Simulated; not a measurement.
The parent structure is Mg₂Ge in the anti-fluorite structure (space group Fm-3m, No. 225; a = 6.421 Å). Axes: x, y, z lie along the cube axes.

The values are results of PBE (plane waves to 420 eV, PAW, without spin-orbit coupling), not measurements.

For the base:

| Quantity | Value |
|---|---|
| Smallest direct gap | 0.95 eV |

Modification: a free-standing slab of 2 layers (6 atoms, 3 a layer) is cut normal to [111], with 15 Å of vacuum and the in-plane cell held at bulk.

Problem. Estimate the effect on the smallest direct gap and excess energy per area of both faces.

Solution. The smallest direct gap decreases by 0.22 eV, from 0.95 eV to 0.73 eV; the excess energy per area of both faces (slab less bulk energy over the cell's area: twice a surface energy) is 1.13 J/m².

Slab and bulk use different k-meshes, which limits the precision of the excess energy. Stability against distortions was not tested. A zero or small gap of Mg2Ge can be the functional's error rather than a property of the material.

The program is a first-principles code.
